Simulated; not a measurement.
A self-consistent single point of ZrO₂ (Pca2_1, 12 atoms in the cell) with the unnamed code.

Method of the run: PBEsol+U, PAW files made with PBE (plane waves; the unnamed code).

```
CELL_PARAMETERS angstrom
      5.20204     0.00000     0.00000
      0.00000     4.99652     0.00000
      0.00000     0.00000     5.02255
ATOMIC_POSITIONS crystal
  Zr 0.03027 0.73354 0.74906
  Zr 0.96973 0.26646 0.24906
  Zr 0.46973 0.73354 0.24906
  Zr 0.53027 0.26646 0.74906
  O  0.22988 0.46330 0.50084
  O  0.77012 0.53670 0.00084
  O  0.27012 0.46330 0.00084
  O  0.72988 0.53670 0.50084
  O  0.36503 0.93264 0.60611
  O  0.63497 0.06736 0.10611
  O  0.13497 0.93264 0.10611
  O  0.86503 0.06736 0.60611
```

Reference input (self-consistent single point, DFT, PBEsol, plane waves, PAW files made with PBE): kpoints.mp_grid.grid = 5 6 5; hamiltonian.xc = pbesol; hamiltonian.pseudopotentials = {kind: paw} (the program's default PAW files); scf.occupations.method = gaussian; scf.occupations.width = 0.05 eV. This run's input differs from it in these lines:

Unnamed-code input:
```diff
@@ -23,2 +23,6 @@
   pseudopotentials: { paw: { folder: ./paw }, kind: paw }
+  hubbard:
+    sites:
+      - { species: Zr, l: d, u_eff: 7.0 }
+    projectors: ortho-atomic
 scf:
```

Output (repeated stretches shortened):

```
SCF iter   1: F=—  HF=-21001.347212 eV  |F-HF|=—  |Δ(HF+E_count)|=         —  Δρ=8.25e-2  dr2=8.87e0  ethr=3.10e-3  ⟨swp⟩=6.7  Hψ=8436  notcnv=0
all-band conjugate gradients solve this SCF's bands
preconditioner: auto → Resta (q_TF=auto, 2.592 Å⁻¹)
SCF iter   2: F=—  HF=-20999.988857 eV  |F-HF|=—  |Δ(HF+E_count)|=    1.36e0  Δρ=4.00e-2  dr2=1.07e0  ethr=3.10e-3  ⟨swp⟩=2.6  Hψ=3922  notcnv=0  defer=207
   [... lines left out ...]
SCF iter   6: F=—  HF=-21000.074195 eV  |F-HF|=—  |Δ(HF+E_count)|=   2.92e-4  Δρ=3.31e-4  dr2=9.71e-5  ethr=2.01e-6  ⟨swp⟩=2.0  Hψ=3105  notcnv=0  defer=207
SCF iter   7: F=—  HF=-21000.074232 eV  |F-HF|=—  |Δ(HF+E_count)|=   3.66e-5  Δρ=9.56e-5  dr2=8.71e-6  ethr=1.01e-7  ⟨swp⟩=2.0  Hψ=3158  notcnv=0  defer=207
SCF iter   8: F=—  HF=-21000.074237 eV  |F-HF|=—  |Δ(HF+E_count)|=   4.86e-6  Δρ=1.92e-5  dr2=3.40e-7  ethr=9.07e-9  ⟨swp⟩=2.0  Hψ=3097  notcnv=0  defer=207
SCF iter   9: F=-21000.074237 eV  HF=-21000.074237 eV  |F-HF|=4.12e-9  |Δ(HF+E_count)|=   3.12e-7  Δρ=2.25e-6  dr2=5.42e-9  ethr=1.04e-10  ⟨swp⟩=13.1  Hψ=10664  notcnv=0
SCF 1 converged in 9 iterations: F = -21000.074237 eV  dr2 = 5.42e-9
Free energy (F): -21000.074237 eV
Internal energy: -21000.074237 eV  (E = F + TS)
E sigma→0 (E₀):  -21000.074237 eV
Fermi energy:    14.906548 eV
--- Forces (eV/Å), atoms counted from 1 ---
  atom   1  Zr     0.00723166    -0.10496684     0.21785349
  atom   2  Zr    -0.00723166     0.10496684     0.21785349
  atom   3  Zr    -0.00723166    -0.10496684     0.21785349
  atom   4  Zr     0.00723166     0.10496684     0.21785349
  atom   5  O      0.36400474    -0.10055294    -0.11275155
  atom   6  O     -0.36400474     0.10055294    -0.11275155
  atom   7  O     -0.36400474    -0.10055294    -0.11275155
  atom   8  O      0.36400474     0.10055294    -0.11275155
  atom   9  O     -0.18249752    -0.34671037    -0.10509985
   [... lines left out ...]
--- Stress (GPa, compression-positive) ---
       17.756570      -0.000000      -0.000000
       -0.000000      20.414030       0.000000
       -0.000000       0.000000      17.956427
  P = ⅓ Tr σ = 18.7090 GPa (187.090 kbar)
  The stress holds the Pulay correction. Without it, at fixed plane waves, as pw.x and ABINIT print it: P = 18.2925 GPa
Occupation matrices written to occupation_matrices
```

The run converged in 9 iterations. Against the reference run the pressure goes from 8.52 to 18.71 GPa, the largest force goes from 0.171 to 0.406 eV/Å and the gap on the mesh goes from 3.996 to 5.291 eV.

The starting cell comes from a database of computed structures (which also holds hypothetical and non-ambient phases and stackings), without a prior relaxation at this level. Its lattice was rescaled by a random factor within 2.5 % of one. Spin polarisation is off. The U value is a test value, and it acts on a formally empty shell (Zr⁴⁺, 4d⁰). With a pressure of about 19 GPa the cell is away from its equilibrium volume at this level. The unnamed code's pressure includes its estimate of the finite-basis (Pulay) stress.
